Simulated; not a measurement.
**Alloy series in Pb2Au**

Start from Pb₂Au (space group I4/mcm, No. 140; a = 7.324 Å, c = 5.675 Å).

The other end (x = 1) is Pb₂P (space group I4/mcm, No. 140; a hypothetical phase, not in the database extracts checked): 25.54 Å³/atom, gap zero; this end may not be an ambient phase.

P replaces a fraction x of Au; each row is one arrangement (x, atoms in the cell, starting space group or random), fully relaxed.

All numbers come from PBEsol (PAW; 420 eV plane waves; scalar-relativistic without spin-orbit coupling).

Notes on the quantities. deviation of the volume from the linear: Vegard-type) interpolation; mixing energy: to 0.01 eV only: unlike meshes or grids; against an end that may be hypothetical.

```csv
variant,deviation of the volume from the linear,mixing energy,shortest interatomic distance,density
base,–,–,2.837 Å,13.34 g/cm³
"x(P) = 0.25, 12 atoms, C2",0.0 %,+0.01 eV/atom,2.688 Å,12.41 g/cm³
"x(P) = 0.25, 12 atoms, C222",0.0 %,0.00 eV/atom,2.822 Å,12.42 g/cm³
"x(P) = 0.5, 6 atoms, I422",-0.1 %,0.00 eV/atom,2.763 Å,11.50 g/cm³
```

These are small ordered cells, not random alloys; other orderings at the same x differ. Whether these cells are dynamically stable was not tested. The base started in Ibam and relaxed to I4/mcm at this level. All final runs are without spin polarisation.
